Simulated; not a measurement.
We consider wurtzite ZnTe (metastable phase), described by PBE+SOC (plane waves, PAW).

Settings: plane-wave cutoff 520 eV, 12×12×6 k mesh (along the axes of the cell as run), Fermi–Dirac smearing 0.01 eV, PAW data made under PBE.

Response to compression and expansion:

Shape and atoms are relaxed at each volume.

```tsv
V (Å³/atom)	P (GPa)	direct gap at Γ (eV)	c (Å)	a (Å)
28.383	1.88	0.999	7.088	4.301
28.974	0.88	0.905	7.134	4.331
29.566	-0.02	0.815	7.177	4.362
30.157	-0.82	0.725	7.225	4.391
30.748	-1.53	0.643	7.267	4.421
```

A straight line through the gaps at Γ against ln V gives a volume deformation potential dE_g(Γ)/d ln V of -4.5 eV: the gap at Γ widens under compression.

Note: the volume lies 7 % above that of the published cell; the bulk modulus comes from volumes at which shape and atoms were relaxed.

The program is a quantum-chemistry and plane-wave code.
